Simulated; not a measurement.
The reference is Nb in the bcc (W type) structure (space group Im-3m, No. 229; a = 3.271 Å).

Perturbation: every Nb is replaced by Sc; the structure is relaxed again.

Levels (PAW): PBEsol (420 eV, spin-orbit coupling left out); r2SCAN (500 eV, no spin-orbit coupling).

The geometry is relaxed with PBEsol.

| Property | Result |
|---|---|
| PBEsol pressure | 0.0 GPa |

### Question
Predict the pressure from r2SCAN.

### Answer
The pressure goes from zero to 3.0 GPa.

Single points use the geometry relaxed with PBEsol. Their cutoffs differ, which shifts pressures a little. No phonon test of stability was made. As relaxed here, Sc stays bcc, which is its high-temperature phase; at room temperature Sc is hcp. All final runs are without spin polarisation. Sc has a high density of states at the Fermi level and may be magnetic at this level.
